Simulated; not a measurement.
# (Al,B)As alloys, zinc blende start, 16-atom cells

Cells and atoms relaxed. Order is of the mixed sites (0 random, negative unlike neighbours favoured); cells of high symmetry are ordered arrangements. Sheared cells and those that changed their type are left out. Enthalpies are against end members in the zinc blende type.

Level of theory: PBE (plane waves to 420 eV, PAW). Spin–orbit coupling is left out; PBE gaps are too small against experiment.

```
site fractions         space group  order in the first shell  volume (Å³/atom)  mixing enthalpy (meV a site of the first mixed sublattice)  PBE gap (eV)
---------------------  -----------  ------------------------  ----------------  ----------------------------------------------------------  ------------
(1) Al 0.625, B 0.375          R3m                     -0.07             19.88                                                         427          0.32
(2) Al 0.750, B 0.250         Amm2                     -0.11             21.04                                                         314          0.40
(3) Al 0.875, B 0.125        F-43m                     -0.14             22.22                                                         169          0.67
(4) Al 0.875, B 0.125        F-43m                     -0.14             22.22                                                         169          0.67
(5) Al 0.875, B 0.125        F-43m                     -0.14             22.22                                                         169          0.67
```
